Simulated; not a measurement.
Consider the following.

```
HfSiO4
1.0
   -3.29092     3.29092     2.98580
    3.29092    -3.29092     2.98580
    3.29092     3.29092    -2.98580
O Si Hf
8 2 2
Cartesian
  3.29092   2.07574  -1.07561
  3.29092   1.21518   2.56851
  3.29092  -1.21518   2.56851
  0.00000   1.21518   1.91020
  1.21518   0.00000   4.06141
  4.50610   0.00000   0.41730
  2.07574   0.00000   0.41730
  2.07574   3.29092   1.07561
  0.00000   0.00000   2.98580
  3.29092   0.00000   1.49290
  0.00000   3.29092   1.49290
  0.00000   0.00000   0.00000
```

No spin polarisation.

Level of theory: r2SCAN (plane waves to 500 eV, PAW, no SOC). Γ-centred 6×6×6 mesh, Fermi–Dirac width 0.05 eV.

Task: Predict the band gap, valence-band top at Γ, width of the top valence band and space group.

Result: 
* **Band gap**: 6.01 eV
* **Valence-band top at Γ (three highest levels, from the VBM)**: 0.00, -0.56, -0.57 eV
* **Width of the top valence band**: 0.91 eV
* **Space group**: I4_1/amd (No. 141)

Swap products start from the parent's structure and symmetry; they can be hypothetical, and stability was not tested.

The program is an electronic-structure code.
